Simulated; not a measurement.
Step 1 of the relaxation of Lu on the Hf site in monoclinic HfO2, charge −1: positions (Å) and forces (eV/Å). The numbers are results of PBE, PAW (plane waves to 420 eV), not measurements. 2×2×2 shifted k-points, no spin polarisation. The relaxation began from host sites, with small random moves.

```
96
Lattice="10.3230 0.0000 0.0034 0.0000 10.4240 0.0000 -1.8001 0.0000 10.5525" Properties=species:S:1:pos:R:3:forces:R:3 pbc="T T T"
Lu     1.2288     0.1925     1.1508    0.8442   -0.0934   -0.7618
Hf     0.7291     2.3689     3.7529    0.6840   -0.6726   -1.5316
Hf     3.4775     2.8565     1.5934   -0.8838   -1.4932   -1.0073
Hf     3.0218     4.9818     4.1735   -0.2562    0.3195   -0.0087
O     -0.4466     0.8445     4.4586    0.5881    0.5775    0.3586
O      0.0713     1.6770     1.8099   -2.6583    3.1413    1.8363
O      1.4313     3.8737     5.1511    0.0668   -0.0133    0.1044
O      1.8981     3.9461     2.5185   -0.0790    0.3392    0.1390
O      2.3895     1.2854     2.8160    0.4895    0.3766    0.9168
O      2.7985     1.2853     0.1234    1.6472    1.5504   -0.5717
O      4.2300     3.5022     3.4475    0.2745    0.0855    0.1517
O      4.6734     4.3230     0.7954    0.1755    0.0558    0.1121
Hf     0.3401     0.2273     6.3694   -0.1912   -0.2814    0.6205
Hf    -0.0809     2.4322     9.0177   -0.8167   -1.8875    0.8731
Hf     2.5846     2.8293     6.8143   -0.3291   -0.0807   -0.0510
Hf     2.1280     4.9853     9.4462   -0.1500    0.3463    0.3281
O     -1.3412     0.9400     9.7829   -0.5015    0.3372   -1.6531
O     -0.8759     1.7095     7.1151    0.1657   -0.0157   -0.3168
O      0.5344     3.8666    10.4245    0.2733    0.3432    0.1287
O      0.9927     3.9456     7.7836    0.1002    0.0962   -0.0079
O      1.4647     1.2620     8.0343    0.1988    0.3195   -0.3091
O      1.9180     1.3336     5.4044   -0.1595    0.1458    0.3663
O      3.3269     3.5015     8.7239    0.0782   -0.0988   -0.2047
O      3.7716     4.3204     6.0720    0.0830   -0.0386    0.0932
Hf     1.2382     5.4438     1.0976   -0.3786   -0.0029    0.1775
Hf     0.7935     7.5968     3.7419   -0.0731    0.4203   -0.7152
Hf     3.4169     8.0519     1.5350    0.2881    0.5722   -0.1821
Hf     3.0230    10.2102     4.2372   -0.3628   -0.0826   -1.8418
O     -0.4166     6.1115     4.4837   -0.2441   -0.2420    0.1512
O      0.0336     6.8904     1.8883   -0.1937   -0.0910   -0.4304
O      1.4466     9.0823     5.1593   -0.1148    0.0952    0.1608
O      1.8759     9.1278     2.4660    0.8094   -1.4637    2.2894
O      2.3803     6.4792     2.7650    0.1606   -0.2050    0.0201
O      2.8223     6.5551     0.1155    0.0326   -0.4184    0.0518
O      4.2231     8.7183     3.4376    0.1496    0.0519    0.1078
O      4.7229     9.5390     0.7612   -0.5546   -0.5198    0.4671
Hf     0.3296     5.4363     6.3696    0.0144    0.2405   -0.0233
Hf    -0.1144     7.5866     9.0186    0.5712    0.5571    0.4066
Hf     2.5764     8.0379     6.8244   -0.2980    0.1061    0.2790
Hf     2.1470    10.2503     9.4802   -1.4625   -0.6927    0.2685
O     -1.3248     6.1106     9.7539   -0.0978   -0.1783    0.0312
O     -0.8738     6.9265     7.1092    0.1356   -0.3068   -0.2093
O      0.4897     9.0573    10.4510    1.3075   -0.8544   -0.9888
O      0.9913     9.1510     7.7874    0.0880    0.1856   -0.1741
O      1.4734     6.4840     8.0324    0.1005   -0.3053   -0.0577
O      1.9207     6.5610     5.3975    0.0494   -0.1917    0.0575
O      3.3339     8.7079     8.7216    0.1138   -0.0815   -0.1686
O      3.7826     9.5226     6.0792    0.2394    0.1594    0.2616
Hf     6.3891     0.2209     1.1047    0.2908   -0.1618   -0.0686
Hf     5.9403     2.3769     3.7382    0.2701   -0.1198    0.0609
Hf     8.5797     2.8215     1.5269    2.1559   -0.7667    0.0666
Hf     8.1900     4.9840     4.1724    0.0836    0.2268    0.1283
O      4.7459     0.8932     4.4699    0.1772    0.0552    0.3415
O      5.2010     1.7184     1.8401    0.0689    0.1557    0.1536
O      6.5931     3.8698     5.1594    0.0448    0.0318   -0.1211
O      7.0518     3.9392     2.5226   -0.2257    0.1318   -0.0366
O      7.5413     1.2646     2.7597   -0.2129    0.1190    0.2411
O      8.0124     1.3006     0.1600   -0.5569    0.4465   -0.4138
O      9.3905     3.5058     3.4343   -0.3721    0.1495    0.0540
O      9.8481     4.3210     0.7989   -0.3842   -0.1843   -0.0223
Hf     5.4947     0.2197     6.3701    0.3960   -0.0340    0.3232
Hf     5.0454     2.3888     9.0097    0.3737   -0.3801    0.1318
Hf     7.7410     2.8221     6.8142   -0.0049   -0.1261    0.3417
Hf     7.2866     4.9799     9.4536    0.4416    0.0514    0.1012
O      3.8397     0.9004     9.7513    0.6109    0.4848   -0.0720
O      4.2920     1.7156     7.1250   -0.0120   -0.0523   -0.1645
O      5.7043     3.8755    10.4245   -0.1997   -0.1850    0.0894
O      6.1572     3.9511     7.7983   -0.1986    0.0110   -0.0794
O      6.6329     1.2740     8.0430   -0.2310    0.0295   -0.1438
O      7.0853     1.3465     5.3956   -0.1100   -0.1117   -0.0025
O      8.4890     3.4911     8.7140   -0.1303    0.3561   -0.0782
O      8.9372     4.3128     6.0851    0.0547    0.1077   -0.1688
Hf     6.4029     5.4333     1.1083   -0.4315    0.5068    0.0385
Hf     5.9525     7.5946     3.7325   -0.4231    0.1178   -0.2596
Hf     8.6021     8.0573     1.4957    1.0481    0.1447    0.6192
Hf     8.1935    10.1943     4.1781   -0.0895   -0.5122   -0.4165
O      4.7486     6.1018     4.4718   -0.0570   -0.0965    0.0780
O      5.1900     6.9323     1.8423    0.2418   -0.2488   -0.0743
O      6.5997     9.0747     5.1570   -0.0451    0.1519    0.0069
O      7.0528     9.1578     2.5086   -0.1449    0.0226    0.1381
O      7.5410     6.4791     2.7686   -0.1739   -0.2908    0.0962
O      7.9899     6.5500     0.1316   -0.2132   -0.2609   -0.2787
O      9.4180     8.7347     3.3928   -0.3511    0.0431    0.5404
O      9.8203     9.4755     0.8159   -1.3471   -0.6571   -0.8745
Hf     5.4952     5.4435     6.3743    0.1104    0.0118    0.0088
Hf     5.0514     7.5971     9.0235   -0.1709    0.2530   -0.0683
Hf     7.7442     8.0421     6.8121   -0.0686    0.0020    0.2618
Hf     7.3459    10.1919     9.4655    0.7259    0.4212    0.6694
O      3.8396     6.1031     9.7624    0.1563   -0.0115   -0.0729
O      4.2897     6.9228     7.1092    0.1269   -0.0810    0.0819
O      5.7084     9.0788    10.4296   -0.4526   -0.1248   -0.2505
O      6.1534     9.1660     7.7982    0.1302   -0.1230   -0.1612
O      6.6379     6.4784     8.0324   -0.0902   -0.0147    0.0990
O      7.0764     6.5553     5.4070    0.0621   -0.1056   -0.0773
O      8.5462     8.6931     8.7056   -0.8778    0.4150   -0.1838
O      8.9347     9.5251     6.0834    0.0812    0.0902   -0.1259
```

The cell's energy here lies 1.49 eV above the relaxed end, reached after 6 steps.
